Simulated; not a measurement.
Input and output of a self-consistent single point for Ba2HfS4 (I4/mmm, 7 atoms in the cell) (unnamed code)

Computed with LDA (PW92), default PAW files made with PBE (plane waves; the unnamed code).

Input:

Unnamed-code input:
```yaml
crystal:
  lattice:
    - [-2.481011, 2.481011, 7.950285]
    - [2.481011, -2.481011, 7.950285]
    - [2.481011, 2.481011, -7.950285]
  atoms:
    - { symbol: Ba, position_ang: [0.000000, -0.000000, 5.689224] }
    - { symbol: Ba, position_ang: [-0.000000, 0.000000, 10.211346] }
    - { symbol: Hf, position_ang: [0.000000, 0.000000, 0.000000] }
    - { symbol: S, position_ang: [0.000000, 2.481011, 0.000000] }
    - { symbol: S, position_ang: [2.481011, 0.000000, 0.000000] }
    - { symbol: S, position_ang: [-0.000000, 0.000000, 13.334854] }
    - { symbol: S, position_ang: [-0.000000, 0.000000, 2.565716] }
basis:
  ecutwfc: 420.0
kpoints:
  mp_grid: { grid: [7, 7, 7] }
hamiltonian:
  xc: lda
  pseudopotentials: { kind: paw }
scf:
  occupations: { method: fermi_dirac, width: 0.05 }
output:
  forces: true
  eigenvalues: true
  stress: true
```

Log, with long lists cut:

```
WARN dft: RAYON_NUM_THREADS=1 ignored (pool sized by the plan → 1); use --threads N
basis.fft_grid_basis auto: the FFT boxes are laid along the combinations [[1, 0, 1], [0, 1, 1], [0, 0, 1]] of the cell's own vectors, 4.962, 4.962 and 8.690 Å …
Pseudopotentials: kind: paw
Pseudopotential: Ba, paw, valence charge 10
Pseudopotential: Hf, paw, valence charge 26
Pseudopotential: S, paw, valence charge 6
Crystal: 7 atoms, lattice volume = 195.749 Å³
Basis set: ecut = 420 eV, 3839 PW (Γ), FFT grids on a1+a3, a2+a3, a3
Bands: 42, of which v1, the nominal top of the filled ones, is band 35 counted from 1 (34 counted from 0)
Symmetry: 16 space group operations
Space group: I4/mmm (ITA 139), of the structure as read, at distance tolerance 5.8e-5 Å
k-points: 40 of 343
PAW frozen core: Ba, regenerated for the run's functional, and the local potential with it
PAW frozen core: Hf, regenerated for the run's functional, and the local potential with it
PAW frozen core: S, regenerated for the run's functional, and the local potential with it
Initial density: superposition of atomic densities (neutral atoms: chi_scale 0, normalization atom), corrected by the library's trained network
Initial wavefunctions: pseudopotential atomic-orbital guess
Eigensolver: davidson
Functional: x = slater, c = lda
SCF iter   1: F=—  HF=-30528.004932 eV  |F-HF|=—  |Δ(HF+E_count)|=         —  Δρ=6.10e-3  dr2=1.13e-1  ethr=1.77e-3  ⟨swp⟩=10.3  Hψ=7898  notcnv=0
all-band conjugate gradients solve this SCF's bands
preconditioner: auto → Resta (q_TF=auto, 2.299 Å⁻¹)
SCF iter   2: F=—  HF=-30527.980269 eV  |F-HF|=—  |Δ(HF+E_count)|=   2.47e-2  Δρ=2.73e-3  dr2=1.29e-2  ethr=1.61e-4  ⟨swp⟩=2.8  Hψ=2744  notcnv=0  defer=79
SCF iter   3: F=—  HF=-30527.977226 eV  |F-HF|=—  |Δ(HF+E_count)|=   3.04e-3  Δρ=1.13e-3  dr2=2.27e-3  ethr=1.84e-5  ⟨swp⟩=2.1  Hψ=2891  notcnv=0  defer=79
SCF iter   4: F=—  HF=-30527.976630 eV  |F-HF|=—  |Δ(HF+E_count)|=   5.96e-4  Δρ=4.17e-4  dr2=3.29e-4  ethr=3.25e-6  ⟨swp⟩=2.0  Hψ=2881  notcnv=0  defer=79
SCF iter   5: F=—  HF=-30527.976522 eV  |F-HF|=—  |Δ(HF+E_count)|=   1.08e-4  Δρ=1.08e-4  dr2=2.86e-5  ethr=4.70e-7  ⟨swp⟩=2.0  Hψ=2838  notcnv=0  defer=79
SCF iter   6: F=—  HF=-30527.976648 eV  |F-HF|=—  |Δ(HF+E_count)|=   1.27e-4  Δρ=3.50e-5  dr2=3.07e-6  ethr=4.09e-8  ⟨swp⟩=2.1  Hψ=2800  notcnv=0  defer=79
SCF iter   7: F=—  HF=-30527.976650 eV  |F-HF|=—  |Δ(HF+E_count)|=   1.35e-6  Δρ=6.95e-6  dr2=1.84e-7  ethr=4.39e-9  ⟨swp⟩=2.0  Hψ=2940  notcnv=0  defer=79
SCF iter   8: F=-30527.976650 eV  HF=-30527.976650 eV  |F-HF|=4.78e-9  |Δ(HF+E_count)|=   6.80e-8  Δρ=2.00e-6  dr2=1.23e-8  ethr=1.43e-10  ⟨swp⟩=11.7  Hψ=7975  notcnv=0
SCF 1 converged in 8 iterations: F = -30527.976650 eV  dr2 = 1.23e-8
SCF converged after 8 iterations
Free energy (F): -30527.976650 eV
Harris-Foulkes:  -30527.976650 eV  (|F-HF|=4.78e-9)
Internal energy: -30527.976622 eV  (E = F + TS)
E sigma→0 (E₀):  -30527.976636 eV
Entropy (-TS):   -0.000028 eV (-0.004 meV/atom)
Fermi energy:    7.474875 eV
--- Per-component energies (eV) ---
  E_band       = -359.208116
  E_kinetic    = 1186.175886
  E_local      = -10350.308726  (includes V_loc(G=0)·N_el)
  E_nonlocal   = -995.909910
  E_hartree    = 4686.749305
  E_xc         = -1017.318423
  E_vxc        = -890.487891  (∫ρ·V_xc dr)
  E_paw        = -19075.167068  (= ΣΔE_a)
  E_vpaw       = 1317.822112  (= ΣTr[D̂ρ^β])
  E_aug_tail   = 0.000000  (compensation charges beyond the density's cutoff)
  E_ewald      = -4965.832750
  E_core_change = 3.635064  (= ΣΔE_core)
  E_smearing   = -0.000028  (= −TS)
  E_closure    = 0.000000  (closes the sum)
  Σ components = -30527.976650   (vs F -30527.976650, Δ=0.00e0)
--- Forces (eV/Å), atoms counted from 1 ---
  atom   1  Ba     0.00000000     0.00000000     0.09601745
  atom   2  Ba    -0.00000000     0.00000000    -0.09601745
  atom   3  Hf     0.00000000     0.00000000     0.00000000
  atom   4  S      0.00000000     0.00000000     0.00000000
  atom   5  S      0.00000000    -0.00000000     0.00000000
  atom   6  S     -0.00000000     0.00000000     0.10839054
  atom   7  S      0.00000000     0.00000000    -0.10839054
  max |Σ_I F_I| component: 2.82e-18 eV/Å
--- Stress (GPa, compression-positive) ---
       -4.345777      -0.000000       0.000000
       -0.000000      -4.345777      -0.000000
        0.000000      -0.000000      -4.798934
  P = ⅓ Tr σ = -4.4968 GPa (-44.968 kbar)
  The stress holds the Pulay correction. Without it, at fixed plane waves, as pw.x and ABINIT print it: P = -4.5073 GPa
--- Band table (eV; the first three rows and the last of 40) ---
  k-point 0: bands = ["-54.7027", "-23.4430", "-23.4430", "-23.2828", "-19.6277", "-19.6100", "-5.8475", "-4.8321", "-4.7430", "-4.7430", "-4.7419", "-4.7419", "-4.7075", "-4.7075", "-4.7060", "-4.6991", "-4.6932", "-4.6914", "-4.6825", "-4.6825", [...]
  k-point 1: bands = ["-54.7026", "-23.4453", "-23.4452", "-23.2827", "-19.6250", "-19.6095", "-5.7306", "-5.0261", "-4.9324", "-4.8933", "-4.7684", "-4.7346", "-4.7222", "-4.7193", "-4.6978", "-4.6961", "-4.6884", "-4.6861", "-4.6830", "-4.3379", [...]
  k-point 2: bands = ["-54.7026", "-23.4502", "-23.4502", "-23.2823", "-19.6191", "-19.6082", "-5.4721", "-5.1325", "-5.0990", "-4.9903", "-4.8231", "-4.7337", "-4.7305", "-4.7294", "-4.6969", "-4.6890", "-4.6879", "-4.6873", "-4.6852", "-4.0368", [...]
  k-point 39: bands = ["-54.7026", "-23.4453", "-23.4429", "-23.2827", "-19.6184", "-19.6176", "-5.8564", "-5.0088", "-4.8771", "-4.7708", "-4.7384", "-4.7296", "-4.7190", "-4.7121", "-4.6978", "-4.6882", "-4.6857", "-4.6827", "-4.6806", "-4.3055", [...]
```

The run converged in 8 iterations.

The starting cell comes from a database of computed structures (which also holds hypothetical and non-ambient phases and stackings), without a prior relaxation at this level. Its lattice was rescaled by up to half a per cent. Spin-orbit coupling is off. With a pressure of about -4 GPa the cell is away from its equilibrium volume at this level. The unnamed code's pressure includes its estimate of the finite-basis (Pulay) stress.
